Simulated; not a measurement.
TlBiS2, response to strain

Base system: TlBiS$_{2}$ (space group R-3m, No. 166; a = 4.157 Å, c = 22.334 Å (hexagonal axes)). Axes: x lies along a and z along c of the hexagonal cell.

Strains are applied to the cell and any free atomic positions relax.

Method: DFT with PBE, PAW potentials and a 420 eV plane-wave cutoff, no spin-orbit coupling.

Notes on the quantities. energy relative to the base: free energy F.

```csv
uniaxial strain ε_zz (%),energy relative to the base (meV/atom)
0,0.0
0.6,0.2
1.2,?
1.8,1.6
2.4,2.8
3,4.3
```

Question: Fit ΔE = Aε² + Bε³ (ε in %) to the rows shown and predict the withheld row.

Answer: Least squares on the printed values gives A = 0.520 and B = -0.014 meV/atom (largest residual 0.0 meV/atom); this predicts 0.7 meV/atom, and the run gives 0.7 meV/atom, in agreement.

No phonon test of stability was made.
